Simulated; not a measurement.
**MoP, response to strain**

Start from MoP (space group P-6m2, No. 187; a = 3.242 Å, c = 3.194 Å). Axes: x lies along a and z along c of the hexagonal cell.

Strains are applied to the cell and any free atomic positions relax; under biaxial strain the out-of-plane vector relaxes too; under stress the whole cell relaxes.

Calculations: PBE (PAW, scalar-relativistic without spin-orbit coupling).

Notes on the quantities. energy relative to the base: free energy F.

| variant | energy relative to the base | volume per atom |
|---|---|---|
| base | 0 meV/atom | 14.53 Å³ |
| biaxial strain −1.57 %, plane normal [001], relaxed out of plane | – | 14.23 Å³ |
| biaxial strain +4.17 %, plane normal [001], relaxed out of plane | – | 15.38 Å³ |
| isotropic strain −3.00 % | +91 meV/atom | 13.26 Å³ |
| isotropic strain −2.17 % | (withheld) | 13.61 Å³ |
| uniaxial stress, 0.5 GPa compression along x | 0.0 meV/atom | 14.52 Å³ |
| uniaxial stress, 2 GPa compression along x | +0.6 meV/atom | 14.48 Å³ |
| uniaxial stress, 3 GPa tension along z | (withheld) | 14.57 Å³ |
| uniaxial stress, 8 GPa compression along z | +7.3 meV/atom | (withheld) |
| uniaxial stress, 8 GPa tension along x | +12 meV/atom | 14.77 Å³ |

**Question.** Some entries are withheld; estimate them.

**Answer.** 
- isotropic strain −2.17 %, energy relative to the base: +46 meV/atom
- uniaxial stress, 3 GPa tension along z, energy relative to the base: +1.1 meV/atom
- uniaxial stress, 8 GPa compression along z, volume per atom: 14.44 Å³

Without a gap, meshes like the base's 16×16×15 leave anisotropic stresses uncertain by several tenths of a GPa, and small strain energies with them. Beyond what the load breaks, stability against distortions was not tested. All final runs are without spin polarisation. An odd electron count without spin: MoP.
